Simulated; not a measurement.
Start of a relaxation of bcc Ta (1 1 0) on litharge SnO (0 0 1) (film strained to the substrate, started from cuts of the bulks and a machine-learned relaxation; slabs O18Sn18 and Ta24, which can lie off the formulas), prepared with a machine-learned potential:

```xyz
60
Lattice="8.6492 0.0000 0.0201 -1.7298 5.1895 0.0070 1.6427 -1.8214 25.1670" Properties=species:S:1:pos:R:3 pbc="T T T"
O      2.2282     0.8048     2.2319
O      3.9747     4.2179     2.2786
O      7.4348     2.5193     2.2958
O      1.3707     3.4049     2.2892
O      4.8476     1.6293     2.2714
O      8.2854    -0.0740     2.2572
Sn     0.5200     1.7510     1.0442
Sn     4.0300    -0.0979     1.0139
Sn     5.7172     3.3698     1.0974
Sn     3.1033     2.4891     3.3680
Sn     6.5798     0.7702     3.3806
Sn    -0.3499     4.2978     3.3584
O      2.5477     0.8510     7.6248
O      4.2746     4.3189     7.6421
O      7.7345     2.5915     7.6396
O      1.6829     3.4459     7.6311
O      5.1399     1.7247     7.6302
O      8.5990    -0.0037     7.6421
Sn     0.8032     1.7197     6.4702
Sn     4.2645    -0.0116     6.4741
Sn     5.9940     3.4533     6.4856
Sn     3.3948     2.5779     8.7847
Sn     6.8525     0.8538     8.7898
Sn    -0.0635     4.3101     8.7814
O      2.1670     0.6415    13.0195
O      5.6063    -1.0137    13.1026
O      7.3116     2.4917    13.0303
O      1.3056     3.2412    13.0768
O      4.7275     1.5829    13.0271
O      8.1837    -0.1014    13.0543
Sn     0.4218     1.5991    11.9307
Sn     3.8926    -0.2178    11.9525
Sn     5.5779     3.3443    11.9514
Sn     2.9994     2.3225    14.2642
Sn     6.4532     0.7585    14.2380
Sn     1.2229    -1.0028    14.2786
Ta     7.9585     0.4260    16.6848
Ta     4.9652     0.5518    16.6863
Ta     7.0261     2.9958    16.6757
Ta     2.1434     0.5469    16.6666
Ta     4.1704     3.1798    16.7140
Ta     1.2510     3.1272    16.6403
Ta     5.9992     1.7772    19.0387
Ta     3.1199     1.8024    19.0357
Ta     6.8739    -0.8015    19.0478
Ta     8.8950     1.7819    19.0232
Ta     3.9757    -0.8031    19.0193
Ta     9.7539    -0.8219    19.0177
Ta     4.0802     3.0735    21.4748
Ta     1.2077     3.0465    21.4601
Ta     4.9400     0.4693    21.4681
Ta     6.9607     3.0509    21.4435
Ta     2.0670     0.4436    21.4377
Ta     7.8380     0.4732    21.4562
Ta     3.9266    -0.8728    23.8318
Ta     9.6599    -0.9424    23.7773
Ta     3.0357     1.7053    23.8072
Ta     6.8057    -0.7427    23.8141
Ta     8.8676     1.6881    23.8179
Ta     5.8701     1.8238    23.8060
```

Calculation: PBE (plane waves to 420 eV, PAW). Scalar-relativistic, without spin–orbit coupling; the runs are not spin-polarised. Its k-point mesh 3×5×1, Fermi–Dirac width 0.05 eV.

Held fixed: cell quantities a, b, gamma; free forces relaxed under 0.04 eV/Å.

Task: What does it relax into, and how much energy is released?

Result: The energy falls by 0.749 eV, and the end has space group P1.

```xyz
60
Lattice="8.6490 -0.0001 0.0606 -1.7298 5.1895 0.0083 1.7618 -1.7749 24.7377" Properties=species:S:1:pos:R:3 pbc="T T T"
O      2.3433     0.8304     2.3884
O      4.1202     4.1839     2.4934
O      7.5069     2.6061     2.5557
O      1.4796     3.4244     2.4384
O      4.9666     1.5827     2.4561
O      8.3896     0.0187     2.5272
Sn     0.6010     1.7329     1.2742
Sn     4.0959    -0.0929     1.2272
Sn     5.8268     3.4005     1.3696
Sn     3.2169     2.4868     3.6044
Sn     6.6558     0.7900     3.6696
Sn    -0.2533     4.3290     3.6124
O      2.3090     0.7916     7.5061
O      4.0463     4.2300     7.5594
O      7.4905     2.5408     7.5867
O      1.4441     3.3856     7.5514
O      4.9110     1.6364     7.5348
O      8.3554    -0.0531     7.5617
Sn     0.5792     1.6759     6.3611
Sn     4.0520    -0.0850     6.3724
Sn     5.7795     3.3914     6.4029
Sn     3.1726     2.5009     8.6977
Sn     6.6232     0.7863     8.7187
Sn    -0.2977     4.2624     8.6870
O      2.2657     0.7478    12.6183
O      5.7325    -1.0270    12.5784
O      7.4263     2.5922    12.6699
O      1.4026     3.3405    12.6669
O      4.8860     1.5725    12.5595
O      8.2741    -0.0100    12.6311
Sn     0.5293     1.6844    11.4561
Sn     3.9967    -0.1529    11.4424
Sn     5.7391     3.3883    11.4505
Sn     3.1411     2.4437    13.7784
Sn     6.5622     0.7757    13.7498
Sn     1.3760    -0.9262    13.8271
Ta     8.0444     0.4858    16.3668
Ta     5.1446     0.5648    16.3349
Ta     7.1379     3.0713    16.3687
Ta     2.2848     0.5756    16.3276
Ta     4.2951     3.1523    16.3441
Ta     1.3934     3.1642    16.3299
Ta     6.1264     1.8231    18.7343
Ta     3.2643     1.8286    18.7135
Ta     7.0228    -0.7616    18.7422
Ta     9.0297     1.8233    18.7426
Ta     4.1139    -0.7736    18.7066
Ta     9.8897    -0.7738    18.7425
Ta     4.2509     3.1193    21.1149
Ta     1.3766     3.1186    21.0920
Ta     5.1108     0.5227    21.1139
Ta     7.1181     3.1059    21.1169
Ta     2.2286     0.5178    21.0843
Ta     8.0159     0.5226    21.1205
Ta     4.0945    -0.8100    23.4666
Ta     9.8417    -0.8137    23.5168
Ta     3.2044     1.7794    23.4705
Ta     7.0004    -0.7226    23.4880
Ta     8.9919     1.7743    23.5172
Ta     6.0909     1.8622    23.4910
```
